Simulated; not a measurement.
```
CELL_PARAMETERS angstrom
      5.57390     0.00000     0.00000
      0.00000     5.24372     0.00000
      0.00000     0.00000    16.46094
ATOMIC_POSITIONS crystal
  Al 0.99382 0.98986 0.00000
  N  0.97668 0.34383 0.00000
  Al 0.67284 0.48986 0.00000
  N  0.68998 0.84383 0.00000
  Zn 0.51110 0.98706 0.09206
  O  0.50866 0.38275 0.09090
  Zn 0.15557 0.48706 0.09206
  O  0.15801 0.88275 0.09090
  Zn 0.00020 0.00005 0.19574
  O  0.00650 0.38165 0.19772
  Zn 0.66647 0.50005 0.19574
  O  0.66017 0.88165 0.19772
  Zn 0.50070 0.00181 0.29810
  O  0.50534 0.38304 0.29690
  Zn 0.16597 0.50181 0.29810
  O  0.16133 0.88304 0.29690
  Zn 0.00135 0.00158 0.39858
  O  0.00453 0.38265 0.39903
  Zn 0.66532 0.50158 0.39858
  O  0.66214 0.88265 0.39903
  Zn 0.50134 0.00198 0.50000
  O  0.50465 0.38314 0.50000
  Zn 0.16532 0.50198 0.50000
  O  0.16201 0.88314 0.50000
  Zn 0.00135 0.00158 0.60142
  O  0.00453 0.38265 0.60097
  Zn 0.66532 0.50158 0.60142
  O  0.66214 0.88265 0.60097
  Zn 0.50070 0.00181 0.70190
  O  0.50534 0.38304 0.70310
  Zn 0.16597 0.50181 0.70190
  O  0.16133 0.88304 0.70310
  Zn 0.00020 0.00005 0.80426
  O  0.00650 0.38165 0.80228
  Zn 0.66647 0.50005 0.80426
  O  0.66017 0.88165 0.80228
  Zn 0.51110 0.98706 0.90794
  O  0.50866 0.38275 0.90910
  Zn 0.15557 0.48706 0.90794
  O  0.15801 0.88275 0.90910
```

All values below come from PBE (plane waves to 420 eV, PAW). No spin–orbit coupling; PBE gaps are too small against experiment. Its k-point mesh 4×5×2, Fermi–Dirac width 0.01 eV.

Problem. This cell holds two materials in layers. Name them, and give its gap.

Solution. A (11-20) superlattice of 1 layers of AlN and 9 of ZnO (both in the wurtzite type), in-plane lattice that of GaN; the cell holds Al2N2Zn18O18.
```
Item                                                                                             Result
----------------------------------------------------------------------  -------------------------------
strain of bulk AlN held on this lattice, in plane and along the normal  +2.81 and +4.50 %, then -1.68 %
strain of bulk ZnO held on this lattice, in plane and along the normal  -1.87 and -0.95 %, then +1.58 %
PBE gap of the superlattice over the mesh and listed points off it                              1.01 eV
```
